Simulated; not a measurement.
**SiC: pressure series**

Base system: SiC (space group P6_3mc, No. 186).

```
SiC
1.0
    3.07808     0.00000     0.00000
   -1.53904     2.66570     0.00000
    0.00000     0.00000    10.07605
Si C
4 4
Direct
  0.00000   0.00000   0.50032
  0.00000   0.00000   0.00032
  0.33333   0.66667   0.25025
  0.66667   0.33333   0.75025
  0.00000   0.00000   0.31286
  0.00000   0.00000   0.81286
  0.33333   0.66667   0.06221
  0.66667   0.33333   0.56221
```

Cell and atoms are relaxed at each pressure.

Method: PBEsol (PAW, no spin-orbit coupling).

| pressure (GPa) | volume per atom (Å³/atom) |
|---|---|
| -2 | 10.429 |
| -1 | 10.380 |
| 0 | 10.335 |
| 0.9 | 10.293 |
| 2.1 | 10.239 |
| 4.5 | 10.135 |
| 9 | 9.952 |
| 22.5 | ? |
| 30 | 9.263 |

### Question
Fit the third-order Birch–Murnaghan form P(V) = (3B₀/2)[(V₀/V)^(7/3) − (V₀/V)^(5/3)]·[1 + (3/4)(B₀′ − 4)((V₀/V)^(2/3) − 1)] (squares taken in P) to the rows shown and predict the withheld row.

### Answer
Least squares on the printed values gives V₀ = 10.334 Å³/atom, B₀ = 223 GPa, B₀′ = 3.8; this predicts 9.484 Å³/atom, and the run gives 9.484 Å³/atom, in agreement.

Load acts through the strain it causes; cell and atoms are relaxed under it. No phonon test of stability was made. Competing high-pressure phases were not computed.
